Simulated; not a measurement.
Cost and result by functional for the surface energy of the (110) surface of TaAs in its 1x1 cell (cut with top plane As + Ta, bottom plane As + Ta), outermost plane spacing 1.22 Å in the ideal cut, in the program (plane waves, PAW). Single points on the PBE structure, on one kind of machine; costs are rough ratios of the slab run's core time (references not counted) to the cheapest single point. r2SCAN's cost holds its higher cutoff (500 against 420 eV). Differences are taken against r2SCAN for comparison alone: no measured value is at hand, so the table doesn't rank accuracy.

Slab: 18 atoms, As9Ta9, 9.8 Å thick at the start (thin: gaps and levels are the slab's own); k 8x7x1, smearing 0.1 eV, dipole-corrected; all atoms relaxed; start symmetry kept, larger cells not searched; no spin, no spin-orbit, no U. These notes are the PBE run's.

```csv
functional,relative cost,surface energy (J/m²),less r2SCAN (J/m²)
LDA,1,2.38,0.32
PBEsol,1,2.24,0.17
RPBE,1,1.71,-0.36
r2SCAN,2,2.07,0.00
PBE (the relaxed run's value),–,1.91,-0.16
```

The values span 0.68 J/m², while the single points' costs differ by a factor of roughly 2. Differences are of unrounded values.

The program is a quantum-chemistry and plane-wave code.
